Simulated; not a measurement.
## Worked example: self-consistent single point of CaCl2 (Pnnm, 6 atoms in the cell) in the unnamed code

Method of the run: LDA (PW92), default PAW files made with PBE (plane waves; the unnamed code).

The input file:

Unnamed-code input:
```yaml
crystal:
  lattice:
    - [6.330294, 0.000000, 0.000000]
    - [0.000000, 6.485067, 0.000000]
    - [0.000000, 0.000000, 4.191326]
  atoms:
    - { symbol: Ca, position_ang: [3.165147, 3.242533, 2.095663] }
    - { symbol: Ca, position_ang: [0.000000, 0.000000, 0.000000] }
    - { symbol: Cl, position_ang: [4.949594, 1.137092, 2.095663] }
    - { symbol: Cl, position_ang: [1.380700, 5.347975, 2.095663] }
    - { symbol: Cl, position_ang: [1.784447, 2.105442, 0.000000] }
    - { symbol: Cl, position_ang: [4.545847, 4.379625, 0.000000] }
basis:
  ecutwfc: 30.9 Ry
kpoints:
  mp_grid: { grid: [4, 4, 6] }
hamiltonian:
  xc: lda
  pseudopotentials: { kind: paw }
scf:
  occupations: { method: fixed }
output:
  forces: true
  eigenvalues: true
  stress: true
```

Log, with long lists cut:

```
WARN dft: RAYON_NUM_THREADS=1 ignored (pool sized by the plan → 1); use --threads N
Pseudopotentials: kind: paw
Pseudopotential: Ca, paw, valence charge 10
Pseudopotential: Cl, paw, valence charge 7
Crystal: 6 atoms, lattice volume = 172.064 Å³
Basis set: ecut = 420.4159175005146 eV, 3343 PW (Γ)
Bands: 30, of which v1, the nominal top of the filled ones, is band 24 counted from 1 (23 counted from 0)
Symmetry: 8 space group operations
Space group: Pnnm (ITA 58), of the structure as read, at distance tolerance 5.6e-5 Å
k-points: 36 of 96
PAW frozen core: Ca, regenerated for the run's functional, and the local potential with it
PAW frozen core: Cl, regenerated for the run's functional, and the local potential with it
Initial density: superposition of atomic densities (neutral atoms: chi_scale 0, normalization atom), corrected by the library's trained network
Initial wavefunctions: pseudopotential atomic-orbital guess
Eigensolver: davidson
Functional: x = slater, c = lda
SCF iter   1: F=—  HF=-7735.883560 eV  |F-HF|=—  |Δ(HF+E_count)|=         —  Δρ=6.14e-3  dr2=7.26e-2  ethr=1.77e-3  ⟨swp⟩=6.0  Hψ=4418  notcnv=0  defer=124
all-band conjugate gradients solve this SCF's bands
preconditioner: auto → Resta (q_TF=auto, 2.205 Å⁻¹)
SCF iter   2: F=—  HF=-7735.863978 eV  |F-HF|=—  |Δ(HF+E_count)|=   1.96e-2  Δρ=3.05e-3  dr2=1.26e-2  ethr=1.51e-4  ⟨swp⟩=2.2  Hψ=1828  notcnv=0  defer=141
SCF iter   3: F=—  HF=-7735.860684 eV  |F-HF|=—  |Δ(HF+E_count)|=   3.29e-3  Δρ=6.37e-4  dr2=6.00e-4  ethr=2.62e-5  ⟨swp⟩=3.3  Hψ=1656  notcnv=0  defer=144
SCF iter   4: F=—  HF=-7735.860648 eV  |F-HF|=—  |Δ(HF+E_count)|=   3.67e-5  Δρ=8.89e-5  dr2=1.22e-5  ethr=1.25e-6  ⟨swp⟩=2.1  Hψ=1583  notcnv=0  defer=144
SCF iter   5: F=—  HF=-7735.860659 eV  |F-HF|=—  |Δ(HF+E_count)|=   1.12e-5  Δρ=1.75e-5  dr2=6.04e-7  ethr=2.55e-8  ⟨swp⟩=2.4  Hψ=1486  notcnv=0  defer=137
SCF iter   6: F=-7735.860659 eV  HF=-7735.860659 eV  |F-HF|=9.66e-9  |Δ(HF+E_count)|=   4.27e-7  Δρ=2.87e-6  dr2=2.08e-8  ethr=2.08e-10  ⟨swp⟩=14.5  Hψ=7306  notcnv=0
SCF 1 converged in 6 iterations: F = -7735.860659 eV  dr2 = 2.08e-8
SCF converged after 6 iterations
Free energy (F): -7735.860659 eV
Harris-Foulkes:  -7735.860659 eV  (|F-HF|=9.66e-9)
Internal energy: -7735.860659 eV  (E = F + TS)
E sigma→0 (E₀):  -7735.860659 eV
Fermi energy:    1.314984 eV
--- Per-component energies (eV) ---
  E_band       = -451.302078
  E_kinetic    = 1197.059444
  E_local      = -2839.467009  (includes V_loc(G=0)·N_el)
  E_nonlocal   = 254.049589
  E_hartree    = 943.579874
  E_xc         = -693.800945
  E_vxc        = -825.472817  (∫ρ·V_xc dr)
  E_paw        = -4133.446707  (= ΣΔE_a)
  E_vpaw       = -124.634883  (= ΣTr[D̂ρ^β])
  E_aug_tail   = 0.000385  (compensation charges beyond the density's cutoff)
  E_ewald      = -2465.163589
  E_core_change = 1.328298  (= ΣΔE_core)
  E_smearing   = -0.000000  (= −TS)
  E_closure    = 0.000000  (closes the sum)
  Σ components = -7735.860659   (vs F -7735.860659, Δ=0.00e0)
--- Forces (eV/Å), atoms counted from 1 ---
  atom   1  Ca     0.00000000     0.00000000     0.00000000
  atom   2  Ca     0.00000000    -0.00000000     0.00000000
  atom   3  Cl     0.08098822    -0.02727318     0.00000000
  atom   4  Cl    -0.08098822     0.02727318     0.00000000
  atom   5  Cl     0.08098822     0.02727318     0.00000000
  atom   6  Cl    -0.08098822    -0.02727318     0.00000000
  max |Σ_I F_I| component: 1.39e-17 eV/Å
--- Stress (GPa, compression-positive) ---
       -2.975797       0.000000       0.000000
        0.000000      -2.962535       0.000000
        0.000000       0.000000      -3.458592
  P = ⅓ Tr σ = -3.1323 GPa (-31.323 kbar)
  The stress holds the Pulay correction. Without it, at fixed plane waves, as pw.x and ABINIT print it: P = -3.1351 GPa
--- Band table (eV; the first three rows and the last of 36) ---
  k-point 0: bands = ["-36.7665", "-36.7653", "-18.0766", "-18.0758", "-18.0296", "-18.0287", "-18.0141", "-18.0084", "-11.6857", "-11.3009", "-11.1837", "-11.1697", "-1.4504", "-0.4973", "-0.4257", "-0.1162", "0.0990", "0.1368", "0.1501", "0.1636", [...]
  k-point 1: bands = ["-36.7657", "-36.7647", "-18.0689", "-18.0677", "-18.0364", "-18.0318", "-18.0292", "-18.0278", "-11.6144", "-11.2780", "-11.1993", "-11.1872", "-1.3162", "-0.4608", "-0.3068", "-0.2272", "-0.0650", "-0.0432", "0.2292", [...]
  k-point 2: bands = ["-36.7641", "-36.7635", "-18.0803", "-18.0780", "-18.0528", "-18.0508", "-18.0290", "-18.0269", "-11.4507", "-11.2526", "-11.2300", "-11.2230", "-0.9885", "-0.4326", "-0.4157", "-0.2593", "-0.1538", "-0.1129", "0.0328", [...]
  k-point 35: bands = ["-36.7632", "-36.7632", "-18.1012", "-18.1012", "-18.0427", "-18.0427", "-18.0289", "-18.0289", "-11.2769", "-11.2769", "-11.2679", "-11.2679", "-1.0687", "-1.0687", "-0.6141", "-0.6141", "0.0537", "0.0537", "0.2568", [...]
```

The run converged in 6 iterations.

The starting cell comes from a database of computed structures (which also holds hypothetical and non-ambient phases and stackings), without a prior relaxation at this level. Its lattice was rescaled by up to half a per cent. With a pressure of about -3 GPa the cell is away from its equilibrium volume at this level. The unnamed code's pressure includes its estimate of the finite-basis (Pulay) stress.
